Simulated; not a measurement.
We consider Hf₃N₄ (I-43d, No. 220), described by PBEsol (PAW).

Settings: plane-wave cutoff 500 eV, 8×8×8 k mesh, gaussian smearing 0.02 eV, scalar-relativistic PAW data made under PBE.

Computed at the level's own relaxed cell.

Question: Estimate the volume per atom, lattice parameter a and band gap that the calculation returns.

Answer: 
volume per atom: 10.51 Å³/atom
lattice parameter a: 6.652 Å
band gap: 1.01 eV (on the SCF k mesh)

Measured, for comparison: band gap 1.8 eV (temperature not stated, not corrected to a static lattice, N 1s X-ray absorption and emission; as tabulated in Yablonskikh et al. (2013), doi:10.1002/pssa.201330338).

Note: the relaxation could not lower the start's symmetry, so the cell can be a saddle point above a distorted one.

Spin–orbit coupling is not included.

Static lattice: no zero-point or thermal effects.

Computing time: around 3 core-minutes (rough).
